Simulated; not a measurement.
Defect migration in orthorhombic CsSnBr3: interstitial Li, charge state +1. Method: PBE, PAW (plane waves to 420 eV).

80-site cell at the relaxed PBE lattice, one k-point at (0.250, 0.250, 0.250), smearing 0.01 eV, spin-restricted, no finite-size correction. No zero-point or tunnelling terms. Spin-orbit coupling is left out. The charge state is imposed; whether it is stable for some Fermi level was not computed. Sites that were not tried may lie lower. The start lies 0.061 eV above the lowest site run (PBE).

Barriers: single points on a 2×2×2 k-point mesh shifted by half a step at the bands' geometries.

Relaxed starting cell (atoms counted from 1):

```
CELL_PARAMETERS angstrom
     16.73067     0.00000     0.00000
      0.00000    11.76280     0.00000
      0.00000     0.00000    16.42909
ATOMIC_POSITIONS crystal
  Cs 0.49599 0.74992 0.99854
  Cs 0.48236 0.74985 0.50635
  Cs 0.95028 0.74977 0.99946
  Cs 0.97945 0.74981 0.50671
  Cs 0.26270 0.74977 0.27671
  Cs 0.22669 0.74977 0.73536
  Cs 0.73150 0.74973 0.24712
  Cs 0.73044 0.74977 0.74343
  Cs 0.26403 0.24981 0.26253
  Cs 0.26781 0.24979 0.74933
  Cs 0.77103 0.24964 0.25681
  Cs 0.76323 0.24974 0.75098
  Cs 0.01476 0.24982 0.50222
  Cs 0.00771 0.25000 0.99041
  Cs 0.51504 0.24981 0.48974
  Cs 0.52293 0.24979 0.00357
  Sn 0.99746 0.50305 0.25262
  Sn 0.99740 0.49982 0.75011
  Sn 0.49729 0.49979 0.24987
  Sn 0.49921 0.49696 0.74878
  Sn 0.99753 0.99738 0.25246
  Sn 0.99756 0.99987 0.75017
  Sn 0.49743 0.99990 0.24991
  Sn 0.49918 0.00250 0.74885
  Sn 0.25444 0.00843 0.99418
  Sn 0.24717 0.00078 0.50228
  Sn 0.74606 0.00197 0.00059
  Sn 0.74676 0.99954 0.49974
  Sn 0.25441 0.49090 0.99401
  Sn 0.24713 0.49883 0.50232
  Sn 0.74595 0.49776 0.00058
  Sn 0.74670 0.49994 0.49959
  Br 0.25089 0.74979 0.49728
  Br 0.27215 0.74989 0.96271
  Br 0.75333 0.74980 0.47933
  Br 0.73544 0.74978 0.97982
  Br 0.98974 0.74867 0.27844
  Br 0.99959 0.74974 0.77058
  Br 0.49892 0.74974 0.26915
  Br 0.49921 0.74989 0.76838
  Br 0.49218 0.24977 0.23714
  Br 0.50288 0.24990 0.72131
  Br 0.00645 0.24842 0.22246
  Br 0.99308 0.24976 0.73437
  Br 0.23140 0.24968 0.03142
  Br 0.24426 0.24977 0.51496
  Br 0.74858 0.24972 0.02343
  Br 0.74364 0.24976 0.51779
  Br 0.35619 0.51972 0.14137
  Br 0.35745 0.51462 0.64386
  Br 0.85721 0.52197 0.14221
  Br 0.85754 0.51900 0.64144
  Br 0.35603 0.97980 0.14108
  Br 0.35752 0.98496 0.64392
  Br 0.85727 0.97746 0.14232
  Br 0.85729 0.98054 0.64129
  Br 0.11205 0.93343 0.09749
  Br 0.10138 0.98016 0.60691
  Br 0.60315 0.98119 0.10878
  Br 0.60957 0.97442 0.60492
  Br 0.38792 0.48751 0.39490
  Br 0.39495 0.45564 0.89134
  Br 0.89563 0.46718 0.38769
  Br 0.88674 0.47941 0.89354
  Br 0.14197 0.01061 0.35779
  Br 0.14283 0.02363 0.85591
  Br 0.63972 0.01908 0.35782
  Br 0.63941 0.02384 0.85940
  Br 0.38791 0.01235 0.39496
  Br 0.39500 0.04368 0.89134
  Br 0.89578 0.03210 0.38774
  Br 0.88678 0.02039 0.89363
  Br 0.11177 0.56605 0.09746
  Br 0.10138 0.51959 0.60686
  Br 0.60306 0.51852 0.10863
  Br 0.60946 0.52510 0.60490
  Br 0.14185 0.48877 0.35781
  Br 0.14314 0.47579 0.85607
  Br 0.63998 0.48041 0.35799
  Br 0.63940 0.47563 0.85934
  Li 0.16404 0.74971 0.06039
```
Cell charge +1.

End state 1 differs by these moves (Å; atoms that move under 0.15 Å are left out):

```tsv
atom	element	Δx	Δy	Δz
1	Cs	0.61	0.00	-0.51
3	Cs	0.47	0.00	0.06
5	Cs	-0.83	0.00	-0.06
14	Cs	0.19	-0.01	0.07
25	Sn	-0.18	-0.06	0.03
29	Sn	-0.18	0.06	0.03
34	Br	-0.25	0.01	0.03
36	Br	0.34	0.00	-0.02
39	Br	0.20	0.05	0.20
40	Br	-0.01	0.00	-0.28
41	Br	-0.14	0.06	-0.23
42	Br	0.01	0.00	0.16
45	Br	0.29	0.01	-0.02
49	Br	-0.10	0.45	0.04
53	Br	-0.09	-0.46	0.04
57	Br	-0.04	0.42	0.01
62	Br	0.10	0.26	0.02
67	Br	0.00	0.14	-0.08
68	Br	0.03	-0.19	-0.05
70	Br	0.10	-0.25	0.02
73	Br	-0.04	-0.42	0.01
79	Br	0.00	-0.14	-0.09
80	Br	0.03	0.19	-0.05
81	Li	2.91	0.00	0.47
```

Give the forward and backward barriers to end state 1 at the level PBE, PAW.

forward 0.14 eV, backward 0.081 eV; at the saddle point atom 81 has neighbours Br at 2.45, Br at 2.59, Br at 2.62, Br at 2.91 Å. The saddle point's order was not checked.
